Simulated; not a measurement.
For Ga (model structure, started from the lonsdaleite type, P6/mmm, No. 191, 2 atoms in the primitive cell, to which a and c refer), PBE (plane waves, PAW) gives:

| Quantity | Value |
|---|---|
| equilibrium lattice constant a | 4.452 Å |
| lattice parameter c | 2.759 Å |
| cohesive energy | 2.49 eV/atom |

Question: What does r²SCAN (PAW) give for the same quantities?

Answer: 
- lattice constant a: 4.359 Å (decreases by 2.1 %)
- lattice parameter c: 2.723 Å (shrinks by 1.3 %)
- cohesive energy: 2.67 eV/atom (rises by 0.18 eV/atom)

Changes are worked out from the printed values.

Unless a cell is named, each level is at its own relaxed cell (PBE 23.68, r²SCAN 22.40 Å³/atom).

The program's density-functional and Hartree–Fock values are scalar-relativistic unless marked +SOC, with PAW data made under PBE.

A model structure was made by putting elements into a prototype or built by hand; it is no filed structure, need not be a known phase, and can be a saddle point held by its symmetry.
